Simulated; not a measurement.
A user runs the unnamed code on LiF (Fm-3m, 2 atoms in the cell) and asks whether the run is sound. The aim is a self-consistent single point with DFT, PBE, plane waves, PAW files.

Cell that was meant: a = 2.8230 Å, b = 2.8230 Å, c = 2.8230 Å, α = 60.00°, β = 60.00°, γ = 60.00°.

Part of the input:

Unnamed-code input:
```yaml
    - { symbol: F, position_ang: [1.996185, 1.996185, 1.996185] }
basis:
  ecutwfc: 30.9 Ry
  ecutrho_ratio: 2
kpoints:
  mp_grid:
    grid: [14, 14, 14]
```

Log, with long lists cut:

```
WARN basis.ecutrho_ratio = 2 (ecutrho = 840.8318350010292 eV) is below the records' recommended cutoff
   [... lines left out ...]
Symmetry: 48 space group operations
Space group: Fm-3m (ITA 225), of the structure as read, at distance tolerance 2.5e-5 Å
k-points: 104 of 2744
Initial density: superposition of atomic densities (chi_scale 0.1, normalization cell, long waves kept (reshape's long-wave potential 0.00 eV rms))
Initial wavefunctions: pseudopotential atomic-orbital guess
Eigensolver: davidson
Functional: x = pbe(κ = 0.804, μ = 0.2195149727645171), c = pbe(β = 0.06672455060314922)
SCF iter   1: F=—  HF=-1016.040498 eV  |F-HF|=—  |Δ(HF+E_count)|=         —  Δρ=5.94e-2  dr2=2.93e-1  ethr=3.10e-3  ⟨swp⟩=4.0  Hψ=5141  notcnv=0  defer=191
all-band conjugate gradients solve this SCF's bands
preconditioner: auto → none
SCF iter   2: F=—  HF=-1016.127933 eV  |F-HF|=—  |Δ(HF+E_count)|=   8.74e-2  Δρ=3.13e-2  dr2=7.61e-2  ethr=2.93e-3  ⟨swp⟩=2.0  Hψ=1999  notcnv=0  defer=185
   [... lines left out ...]
SCF iter   5: F=—  HF=-1016.164243 eV  |F-HF|=—  |Δ(HF+E_count)|=   1.87e-4  Δρ=8.22e-5  dr2=4.33e-7  ethr=1.58e-6  ⟨swp⟩=2.5  Hψ=1586  notcnv=0  defer=205
SCF iter   6: F=—  HF=-1016.164368 eV  |F-HF|=—  |Δ(HF+E_count)|=   1.25e-4  Δρ=1.94e-5  dr2=2.11e-8  ethr=1.00e-9  ⟨swp⟩=6.0  Hψ=4946  notcnv=0
SCF iter   7: F=-1016.164368 eV  HF=-1016.164368 eV  |F-HF|=8.79e-10  |Δ(HF+E_count)|=   4.77e-8  Δρ=2.44e-6  dr2=3.39e-10  ethr=2.11e-10  ⟨swp⟩=2.9  Hψ=4261  notcnv=0
SCF 1 converged in 7 iterations: F = -1016.164368 eV  dr2 = 3.39e-10
Free energy (F): -1016.164368 eV
Internal energy: -1016.164368 eV  (E = F + TS)
E sigma→0 (E₀):  -1016.164368 eV
Fermi energy:    1.181014 eV
--- Forces (eV/Å), atoms counted from 1 ---
  atom   1  Li    -0.00000000     0.00000000     0.00000000
  atom   2  F     -0.00000000     0.00000000     0.00000000
--- Stress (GPa, compression-positive) ---
        4.564997       0.000000       0.000000
        0.000000       4.564997      -0.000000
        0.000000       0.000000       4.564997
  P = ⅓ Tr σ = 4.5650 GPa (45.650 kbar)
  The stress holds the Pulay correction, which leaves out the density cutoff's part. Without it, at fixed plane waves, as pw.x and ABINIT print it …
settings of this run that can trade accuracy for cost: basis.ecutrho_ratio < 4. Do not mix this run's numbers with those of runs without the same settings …
```

Q: Can these results be used? Check the input.

A: The run is not sound. The fault is a density cutoff or grid that is too coarse. The charge density holds wave vectors up to twice those of the orbitals (four times the energy cutoff), and augmentation charges need more still. To fix it, restore the density cutoff. The run converged in 7 iterations without an error; against the sound input the free energy stays essentially unchanged (within 1 meV/atom), the pressure goes from 4.19 to 4.56 GPa and the gap on the mesh moves little (9.334 to 9.338 eV). The full log also holds (shortened here): “WARN basis.ecutrho_ratio = 2 (ecutrho = 840.8318350010292 eV) is below the records' recommended cutoff”. At a fixed set of plane waves, without the program's Pulay estimate, the pressure is 4.18 GPa against 3.80 GPa.

The sound input it was made from differs as follows (other fixes are possible):
```diff
-  ecutrho_ratio: 2
```

With that input, the run converged in 7 iterations: free energy E − TS (on the zero of these files) -1016.1649 eV; top of the valence band (on the code's own zero) 1.18 eV; gap on the k-point mesh 9.33 eV; pressure 4.19 GPa (DFT, PBE, plane waves, PAW files).

On the sound input: the starting cell comes from a database of computed structures (which also holds hypothetical and non-ambient phases and stackings), without a prior relaxation at this level. Its lattice was rescaled by a random factor within 2.5 % of one. With a pressure of about 4 GPa the cell is away from its equilibrium volume at this level. The unnamed code's pressure includes its estimate of the finite-basis (Pulay) stress.
